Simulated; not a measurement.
Take MoS$_{2}$ in the 3R-MoS2 type structure (space group R3m, No. 160; a = 3.175 Å, c = 18.585 Å (hexagonal axes); layered, stacked along the Cartesian z axis) as the base.

Calculations: r2SCAN+rVV10 (plane waves to 500 eV, PAW, scalar-relativistic without spin-orbit coupling).

Base values:

| Quantity | Value |
|---|---|
| Smallest direct gap | 1.79 eV |
| Band gap | 1.02 eV |
| Lattice parameter a | 6.000 bohr |
| Gap character | indirect, T → k = (0.167, -1/2, -0.167) in the run's primitive reciprocal basis |

Perturbation: a hydrostatic pressure of 3 GPa.

Question: Estimate the effect on the smallest direct gap, band gap, lattice parameter a and gap character.

Answer: The smallest direct gap goes up by 0.065 eV, from 1.79 eV to 1.86 eV; the band gap shrinks by 0.22 eV, from 1.02 eV to 0.80 eV; the lattice parameter a drops by 0.041 bohr (6.000 bohr → 5.959 bohr); the gap character becomes indirect, T → Γ–S₀ (56 % along) (base: indirect, T → k = (0.167, -1/2, -0.167) in the run's primitive reciprocal basis).

Load acts through the strain it causes; cell and atoms are relaxed under it. No phonon test of stability was made.

The program is an electronic-structure code.
